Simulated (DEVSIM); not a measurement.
Structure: Pt/Ta2O5/p-Si capacitor, at 400 K.

| layer (left to right) | material | thickness (nm) | Na (cm⁻³) |
|---|---|---|---|
| 1 | Ta2O5 | 12.0 | - |
| 2 | Si | 840 | 4.7e17 |

Metal gate on the left, work function 5.6 eV. Fixed charge at the semiconductor interface 0 cm⁻² (in units of +e); interface traps 2e12 cm⁻² eV⁻¹, uniform in energy, neutral level at 0.5 of the gap above the valence band.

This is a model device: material constants are rounded textbook-type values typed into the input, and sizes, dopings and lifetimes were drawn at random. Values at 300 K; Nc and Nv go as T^1.5, mobilities as T to minus their exponent, the gap by Varshni's rule with the affinity fixed.

| parameter | Ta2O5 | Si |
|---|---|---|
| gap (eV) | 4.4 | 1.124 |
| affinity (eV) | 3.3 | 4.05 |
| permittivity | 24 | 11.7 |
| Nc (cm⁻³) | - | 2.86e19 |
| Nv (cm⁻³) | - | 3.1e19 |
| Varshni α (eV/K) | - | 0.000473 |
| Varshni β (K) | - | 636 |

Simulated with DEVSIM: 1D Poisson equation in equilibrium, Boltzmann statistics, complete ionisation; no quantum confinement or tunnelling. Metal contacts follow the ideal Schottky-Mott rule: no Fermi-level pinning, no interface dipoles.

Base results: flat-band voltage (V) 0.54; minimum of the low-frequency capacitance (μF/cm²) 0.435; threshold voltage (band bending 2φF) (V) 1.66.

What follows from this one change: fixed charge 0 → 2.55e+12 cm^-2?

flat-band voltage 0.54 → 0.31 V; minimum of the low-frequency capacitance little changed (0.437 μF/cm²); threshold voltage (band bending 2φF) 1.66 → 1.43 V.

What follows from this one change: gate work function 5.6 → 5.3 eV?

flat-band voltage 0.54 → 0.24 V; minimum of the low-frequency capacitance little changed (0.435 μF/cm²); threshold voltage (band bending 2φF) 1.66 → 1.36 V.

What follows from this one change: temperature 400 → 300 K?

flat-band voltage 0.54 → 0.45 V; minimum of the low-frequency capacitance 0.435 → 0.419 μF/cm²; threshold voltage (band bending 2φF) 1.66 → 1.74 V.
